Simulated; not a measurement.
**MgS, pressure series**

The parent structure is MgS in the rock salt structure (space group Fm-3m, No. 225).

```cif
data_Mg4S4
_chemical_formula_sum 'S4 Mg4'
_space_group_name_H-M_alt 'Fm-3m'
_space_group_IT_number 225
_space_group_name_Hall '-F 4 2 3'
_cell_length_a 5.20313
_cell_length_b 5.20313
_cell_length_c 5.20313
_cell_angle_alpha 90.000
_cell_angle_beta 90.000
_cell_angle_gamma 90.000
loop_
_atom_site_label
_atom_site_type_symbol
_atom_site_symmetry_multiplicity
_atom_site_Wyckoff_symbol
_atom_site_fract_x
_atom_site_fract_y
_atom_site_fract_z
_atom_site_occupancy
S1 S 4 a 0.00000 0.00000 0.00000 1
Mg1 Mg 4 b 0.50000 0.50000 0.50000 1
```
(The calculation used a cell of 2 atoms; values per cell refer to that cell.)

Cell and atoms are relaxed at each pressure.

Calculations: DFT with r2SCAN, PAW potentials and a 500 eV plane-wave cutoff, scalar-relativistic without spin-orbit coupling.

```json
[
 {"case": "base", "electron mass": "0.53 mₑ along k, 0.31 mₑ across (at X)", "band gap": "3.46 eV", "density": "2.66 g/cm³", "shortest interatomic distance": "4.916 bohr"},
 {"case": "pressure −2 GPa", "electron mass": "0.52 mₑ along k, 0.30 mₑ across (at X)", "band gap": "3.41 eV", "density": "2.59 g/cm³", "shortest interatomic distance": "4.960 bohr"},
 {"case": "pressure −1 GPa", "electron mass": "0.52 mₑ along k, 0.30 mₑ across (at X)", "band gap": "3.44 eV", "density": "2.62 g/cm³", "shortest interatomic distance": "4.937 bohr"},
 {"case": "pressure 0.3 GPa", "electron mass": "0.52 mₑ along k, 0.30 mₑ across (at X)", "band gap": "3.47 eV", "density": "2.67 g/cm³", "shortest interatomic distance": "…"},
 {"case": "pressure 0.7 GPa", "electron mass": "0.53 mₑ along k, 0.30 mₑ across (at X)", "band gap": "3.48 eV", "density": "2.68 g/cm³", "shortest interatomic distance": "4.902 bohr"},
 {"case": "pressure 1.5 GPa", "electron mass": "0.56 mₑ along k, 0.31 mₑ across (at X)", "band gap": "3.50 eV", "density": "2.71 g/cm³", "shortest interatomic distance": "4.887 bohr"},
 {"case": "pressure 3 GPa", "electron mass": "0.53 mₑ along k, 0.30 mₑ across (at X)", "band gap": "3.54 eV", "density": "2.75 g/cm³", "shortest interatomic distance": "4.859 bohr"},
 {"case": "pressure 5 GPa", "electron mass": "0.53 mₑ along k, 0.30 mₑ across (at X)", "band gap": "3.58 eV", "density": "2.81 g/cm³", "shortest interatomic distance": "…"},
 {"case": "pressure 7.5 GPa", "electron mass": "0.54 mₑ along k, 0.30 mₑ across (at X)", "band gap": "3.63 eV", "density": "2.88 g/cm³", "shortest interatomic distance": "4.787 bohr"},
 {"case": "pressure 10 GPa", "electron mass": "0.54 mₑ along k, 0.30 mₑ across (at X)", "band gap": "3.67 eV", "density": "2.94 g/cm³", "shortest interatomic distance": "4.752 bohr"}
]
```

What belongs in the blanks?


- pressure 0.3 GPa, shortest interatomic distance: 4.910 bohr
- pressure 5 GPa, shortest interatomic distance: 4.825 bohr

Load acts through the strain it causes; cell and atoms are relaxed under it. Masses are band curvatures over ±0.01 Å⁻¹ around the edge and carry numerical scatter as large as their change with pressure: the jump to 0.56 mₑ at 1.5 GPa is no effect of pressure. Along k means along the line from Γ to the band edge. Stability against distortions was not tested. Competing high-pressure phases were not computed.
